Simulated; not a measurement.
Consider KCl in the rock salt structure (space group Fm-3m, No. 225).

```
KCl
1.0
    0.00000     3.19072     3.19072
    3.19072     0.00000     3.19072
    3.19072     3.19072     0.00000
K Cl
1 1
Direct
  0.00000   0.00000   0.00000
  0.50000   0.50000   0.50000
```

Cartesian axes are those of the cell as printed.

Computed with PBE/PAW, no spin-orbit coupling.

For the base:

```
Item                Result
-------------  -----------
Pressure          0.00 GPa
Band gap           5.05 eV
Gap character  direct at Γ
```

It is then changed as follows: the cell is stretched by 0.50 % along z with no lateral relaxation, atoms relaxed at fixed cell.

Problem. What happens to the pressure, band gap and gap character?

Solution. The pressure (mean of the normal stresses, compression positive) goes from zero to -0.08 GPa; the band gap decreases by 0.02 eV, from 5.05 eV to 5.03 eV; the gap character stays direct at Γ.

The cells carry an imposed strain or load. Stability against distortions was not tested. Labels are those of the standard path for the cell's own space group.
